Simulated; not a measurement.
A computed series for SrTe: response to strain

The reference is SrTe in the rock salt structure (space group Fm-3m, No. 225; a = 6.607 Å).

Strains are applied to the cell and any free atomic positions relax.

Method: PBEsol (PAW; 420 eV plane waves; without spin-orbit coupling).

```tsv
isotropic strain (%)	pressure (GPa)
-2.5	3.2
-2	2.5
-1.5	1.8
0	0.0
0.5	-0.5
1	?
1.5	-1.4
2	-1.9
3	-2.6
```

### Question
Fit P = P₀ − Bδ + Cδ² with δ = (1 + ε)³ − 1 to the rows shown and predict the withheld row.

### Answer
Least squares on the printed values gives P₀ = 0.0 GPa, B = 36.6 GPa, C = 90.5 GPa (largest residual 0.1 GPa); this predicts -1.0 GPa, and the run gives -1.0 GPa, in agreement.

Whether these cells are dynamically stable was not tested.
